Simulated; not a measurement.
# metastable tetragonal ZrO2: the defect Ca on the Zr site + O vacancy

All values below come from PBE, PAW (plane waves to 420 eV). Cell: 96 sites, 2×2×2 repeats of a cell of 12 atoms; final energies on a 2×2×2 shifted mesh. Sites at the start: the Zr site; O 2.08 Å away. Charged cells carry a point-charge image correction with potential alignment at far atoms. Dielectric constants: PBE linear response of the host. A cell of this size leaves errors of a few tenths of an eV.  Spin–orbit coupling is left out. Each state is the lowest found from its start.

Formation energies E_f are given with the Fermi level at the valence-band maximum. Chemical conditions: O-rich (Δμ(O) = 0.00 eV, Δμ(Zr) = -10.15 eV, Δμ(Ca) = -5.89 eV, bounded by rock-salt CaO; only phases computed here count, gases as isolated molecules at 0 K); Zr-rich (Δμ(O) = -5.08 eV, Δμ(Zr) = 0.00 eV, Δμ(Ca) = -0.82 eV, bounded by rock-salt CaO; only phases computed here count, gases as isolated molecules at 0 K). Reference phases: Ca: fcc Ca, O: O2 molecule in a box, Zr: hcp Zr.

The name describes the start; the neighbours show where the atoms ended.

Charges with a result: +2, +1, 0. Others weren't obtained, and one of them could lie lower, also by skipping a charge.

```tsv
charge	moment (μB)	largest move off a lattice site (Å)	neighbours of the last Ca atom of the defect at the end (Å)	image correction with alignment (eV)	E_f, O-rich (eV)	E_f, Zr-rich (eV)
+2†	not spin-polarised	0.76	O 2.23, O 2.26, O 2.31, O 2.37, O 2.42, O 2.42, O 2.76	-0.47	–	–
+1†	1.0	0.42	O 2.26, O 2.26, O 2.26, O 2.38, O 2.42, O 2.51, O 2.51	-0.20	–	–
0	not spin-polarised	0.40	O 2.25, O 2.25, O 2.26, O 2.39, O 2.46, O 2.46, O 2.50	0.00	0.82	0.82
```

† Not settled in this cell, so no level is given: charge +2: carriers not clearly localised; charge +1: level within 0.1 eV of a band edge or past it.

Flagged in the runs: a host whose relaxation on this sampling wasn't shown to rest, a strain field that reaches the edge of the cell.

All states together cost around 14 core-hours (rough).
